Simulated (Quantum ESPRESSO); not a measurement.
Output of a Quantum ESPRESSO run (abridged):

```
     Presently no symmetry can be used with electric field

     Found identity + (  0.0000  0.5000  0.0000) symmetry
     This is a supercell, fractional translations are disabled
     G-vector sticks info
     --------------------
     sticks:   dense  smooth     PW     G-vecs:    dense   smooth      PW
     Sum        2095    1685    473               271669   194529   28719

     bravais-lattice index     =            0
     lattice parameter (alat)  =       9.6579  a.u.
     unit-cell volume          =    5688.5695 (a.u.)^3
     number of atoms/cell      =           12
     number of atomic types    =            1
     number of electrons       =       168.00
     number of Kohn-Sham states=          101
     kinetic-energy cutoff     =      40.0000  Ry
     charge density cutoff     =     200.0000  Ry
     scf convergence threshold =      1.0E-10
     mixing beta               =       0.3000
     number of iterations used =            8  plain     mixing
     Exchange-correlation= SLA  PW   PBE  PBE
                           (   1   4   3   4   0   0   0)

     crystal axes: (cart. coord. in units of alat)
               a(1) = (   1.000000   0.000000   0.000000 )
               a(2) = (   0.000000   1.414214   0.000000 )
               a(3) = (   0.000000   0.000000   4.465152 )

     reciprocal axes: (cart. coord. in units 2 pi/alat)
               b(1) = (  1.000000  0.000000  0.000000 )
               b(2) = (  0.000000  0.707107  0.000000 )
               b(3) = (  0.000000  0.000000  0.223957 )

     ./pb_pbe_v1.uspp.F.UPF
     Pseudo is Ultrasoft + core correction, Zval = 14.0
     Using radial grid of  899 points,  6 beta functions with:
     Q(r) pseudized with  6 coefficients,  rinner =    1.000   1.000   1.000
                                                       1.000   1.000

     atomic species   valence    mass     pseudopotential
     Pb               14.00   207.20000     Pb( 1.00)

   [... lines left out ...]
        k(    1) = (   0.0000000   0.0000000   0.0000000), wk =   0.1666667
        k(    2) = (   0.0000000   0.2357023   0.0000000), wk =   0.3333333
        k(    3) = (   0.2500000   0.0000000   0.0000000), wk =   0.3333333
        k(    4) = (   0.2500000   0.2357023   0.0000000), wk =   0.3333333
        k(    5) = (   0.2500000  -0.2357023   0.0000000), wk =   0.3333333
        k(    6) = (  -0.5000000   0.0000000   0.0000000), wk =   0.1666667
        k(    7) = (  -0.5000000   0.2357023   0.0000000), wk =   0.3333333

     Dense  grid:   271669 G-vectors     FFT dimensions: (  45,  64, 200)

     Smooth grid:   194529 G-vectors     FFT dimensions: (  40,  60, 180)

     Initial potential from superposition of free atoms

     starting charge     167.9718, renormalised to     168.0000

     negative rho (up, down):  1.970E-01 0.000E+00

     Adding external electric field

     Computed dipole along edir(3) :
        Elec. dipole          0.0800 Ry au,          0.2034 Debye
        Ion. dipole           0.0800 Ry au,          0.2034 Debye
        Dipole               -0.0000 Ry au,         -0.0000 Debye
        Dipole field         -0.0000 Ry au,

        Potential amp.        0.0000 Ry
        Total length         40.9679 bohr
     Self-consistent Calculation

     iteration #  1     ecut=    40.00 Ry     beta= 0.30
     Davidson diagonalization with overlap

---- Real-time Memory Report at c_bands before calling an iterative solver
           930 MiB given to the printing process from OS
           486 MiB allocation reported by mallinfo(arena+hblkhd)
------------------
     ethr =  1.00E-02,  avg # of iterations =  2.0

     Threshold (ethr) on eigenvalues was too large:
     Diagonalizing with lowered threshold

     Davidson diagonalization with overlap

---- Real-time Memory Report at c_bands before calling an iterative solver
          1322 MiB given to the printing process from OS
           494 MiB allocation reported by mallinfo(arena+hblkhd)
------------------
     ethr =  8.89E-05,  avg # of iterations =  5.0

     negative rho (up, down):  1.974E-01 0.000E+00

     Adding external electric field

     Computed dipole along edir(3) :
        Elec. dipole          0.0800 Ry au,          0.2034 Debye
        Ion. dipole           0.0800 Ry au,          0.2034 Debye
   [... lines left out ...]
        Dipole field          0.0000 Ry au,

        Potential amp.       -0.0000 Ry
        Total length         40.9679 bohr

     total energy              =   -1969.74323007 Ry
     estimated scf accuracy    <          7.9E-10 Ry

     iteration # 18     ecut=    40.00 Ry     beta= 0.30
     Davidson diagonalization with overlap

---- Real-time Memory Report at c_bands before calling an iterative solver
          1409 MiB given to the printing process from OS
           583 MiB allocation reported by mallinfo(arena+hblkhd)
------------------
     ethr =  2.00E-13,  avg # of iterations =  1.6

     negative rho (up, down):  2.011E-01 0.000E+00

     Adding external electric field

     Computed dipole along edir(3) :
        Elec. dipole          0.0800 Ry au,          0.2034 Debye
        Ion. dipole           0.0800 Ry au,          0.2034 Debye
        Dipole                0.0001 Ry au,          0.0001 Debye
        Dipole field          0.0000 Ry au,

        Potential amp.       -0.0000 Ry
        Total length         40.9679 bohr
     End of self-consistent calculation

          k = 0.0000 0.0000 0.0000 ( 24347 PWs)   bands (ev):

   -14.4065 -14.4065 -14.4024 -14.3487 -14.3392 -14.3392 -14.3291 -14.3143
   -14.3055 -14.3047 -14.3047 -14.2829 -14.2828 -14.2791 -14.2614 -14.2581
   -14.2546 -14.2480 -14.2480 -14.2480 -14.2354 -14.2354 -14.2325 -14.2268
   -14.2119 -14.2096 -14.2051 -14.1973 -14.1972 -14.1945 -14.1783 -14.1732
   -14.1732 -14.1664 -14.1622 -14.1575 -14.1543 -14.1498 -14.1498 -14.1403
   -14.1160 -14.1160 -14.0978 -14.0856 -14.0802 -14.0801 -14.0622 -14.0603
   -14.0603 -14.0555 -14.0555 -14.0461 -14.0461 -14.0438 -14.0297 -14.0236
   -14.0236 -14.0218 -14.0180 -14.0179  -8.2591  -7.4264  -6.3032  -5.6171
    -5.6171  -5.1032  -4.9324  -4.9324  -4.2675  -4.2675  -4.2543  -4.1208
     0.0361   0.3653   0.3653   1.0401   1.3225   1.3683   1.3683   1.6510
     1.6510   1.7792   2.4812   2.5064   3.3491   3.3491   3.7383   4.0494
     4.0495   4.1083   4.2245   4.2245   4.3064   4.6996   4.6996   4.8658
     4.9459   4.9459   5.7846   5.9319   6.0153

     occupation numbers
     1.0000   1.0000   1.0000   1.0000   1.0000   1.0000   1.0000   1.0000
     1.0000   1.0000   1.0000   1.0000   1.0000   1.0000   1.0000   1.0000
     1.0000   1.0000   1.0000   1.0000   1.0000   1.0000   1.0000   1.0000
     1.0000   1.0000   1.0000   1.0000   1.0000   1.0000   1.0000   1.0000
     1.0000   1.0000   1.0000   1.0000   1.0000   1.0000   1.0000   1.0000
     1.0000   1.0000   1.0000   1.0000   1.0000   1.0000   1.0000   1.0000
     1.0000   1.0000   1.0000   1.0000   1.0000   1.0000   1.0000   1.0000
     1.0000   1.0000   1.0000   1.0000   1.0000   1.0000   1.0000   1.0000
     1.0000   1.0000   1.0000   1.0000   1.0000   1.0000   1.0000   1.0000
     1.0000   1.0000   1.0000   1.0000   1.0000   1.0000   1.0000   1.0000
     1.0000   1.0000   1.0660   1.0398   0.0000   0.0000   0.0000   0.0000
     0.0000   0.0000   0.0000   0.0000   0.0000   0.0000   0.0000   0.0000
     0.0000   0.0000   0.0000   0.0000   0.0000

          k = 0.0000 0.2357 0.0000 ( 24326 PWs)   bands (ev):

   [... lines left out ...]
     the Fermi energy is     2.7157 ev
!    total energy              =   -1969.74323007 Ry
   [... lines left out ...]
     one-electron contribution =   -6052.97179794 Ry
     hartree contribution      =    3103.07570047 Ry
     xc contribution           =    -759.94839666 Ry
     ewald contribution        =    1740.09922340 Ry
     electric field correction =       0.00000000 Ry

     convergence has been achieved in  18 iterations

     negative rho (up, down):  2.011E-01 0.000E+00

     Forces acting on atoms (cartesian axes, Ry/au):

     atom    1 type  1   force =    -0.00000002   -0.00000019   -0.01329831
     atom    2 type  1   force =     0.00000004   -0.00000015    0.01622669
     atom    3 type  1   force =    -0.00000010    0.00000017   -0.01329822
     atom    4 type  1   force =     0.00000000   -0.00000008    0.01622662
     atom    5 type  1   force =    -0.00000022    0.00000028   -0.00369916
     atom    6 type  1   force =    -0.00000011    0.00000027    0.00369727
     atom    7 type  1   force =     0.00000013   -0.00000027   -0.00369943
     atom    8 type  1   force =     0.00000015   -0.00000025    0.00369747
     atom    9 type  1   force =     0.00000000    0.00000010   -0.01622035
     atom   10 type  1   force =    -0.00000002   -0.00000038    0.01329401
     atom   11 type  1   force =     0.00000016   -0.00000005   -0.01622067
     atom   12 type  1   force =    -0.00000000    0.00000055    0.01329408

     Total force =     0.042599     Total SCF correction =     0.000016

   JOB DONE.
```

Problem. Reconstruct the input of this run.

Solution. Other spellings and defaults could give the same log, and not every line can be read from it. The input that was run (DFT, PBE, plane waves, GBRV 1.5 ultrasoft (PBE) pseudopotentials):

```fortran
&CONTROL
  calculation = 'scf',
  prefix = 'pb',
  outdir = './out',
  pseudo_dir = './',
  verbosity = 'high',
  tprnfor = .true.,
  tefield = .true.,
  dipfield = .true.,
/
&SYSTEM
  ibrav = 0,
  nat = 12,
  ntyp = 1,
  ecutwfc = 40,
  ecutrho = 200,
  occupations = 'smearing',
  smearing = 'marzari-vanderbilt',
  degauss = 0.0147,
  edir = 3,
  emaxpos = 0.970,
  eopreg = 0.05,
  eamp = 0.0,
/
&ELECTRONS
  conv_thr = 1e-10,
  mixing_beta = 0.3,
/
ATOMIC_SPECIES
Pb   207.2000  pb_pbe_v1.uspp.F.UPF
ATOMIC_POSITIONS {crystal}
Pb    0.0000000000    0.6250000000    0.3840460000
Pb    0.5000000000    0.3750000000    0.3067440000
Pb    0.0000000000    0.1250000000    0.3840460000
Pb    0.5000000000    0.8750000000    0.3067440000
Pb    0.0000000000    0.1250000000    0.5386520000
Pb    0.5000000000    0.8750000000    0.4613480000
Pb    0.0000000000    0.6250000000    0.5386520000
Pb    0.5000000000    0.3750000000    0.4613480000
Pb    0.0000000000    0.6250000000    0.6932560000
Pb    0.5000000000    0.3750000000    0.6159540000
Pb    0.0000000000    0.1250000000    0.6932560000
Pb    0.5000000000    0.8750000000    0.6159540000
K_POINTS {automatic}
4 3 1  0 0 0
CELL_PARAMETERS {angstrom}
   5.1107550000     0.0000000000     0.0000000000
   0.0000000000     7.2276990000     0.0000000000
   0.0000000000     0.0000000000    22.8203000000
```

The starting cell comes from a database of computed structures (which also holds hypothetical and non-ambient phases and stackings), without a prior relaxation at this level. The slab is cut from that crystal, and its faces are unrelaxed. Its lattice was rescaled in the plane by a random factor within 2.5 % of one.
